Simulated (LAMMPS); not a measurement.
An MD run on a symmetric tilt boundary about [001] in Fe (bcc), boundary plane (410).

All values are model results, not measurements: classical MD, pair style eam/fs, file VFe_mm.eam.fs; code LAMMPS.

Σ17, energy 1.09 J/m² at 0 K; heated in steps, 60 ps sampled at each, free outer surfaces; steps at which the grains lost their order are left out.

```tsv
T (K)	disordered width (Å)	disordered share in the grains
906	0.6	0.00
1268	1.1	0.00
1449	2.6	0.00
1630	?	0.01
1757	?	0.03
```

Q: Some entries are withheld; supply them.

A: 
- 1757, disordered width (Å): 9.4
- 1630, disordered width (Å): 5.2
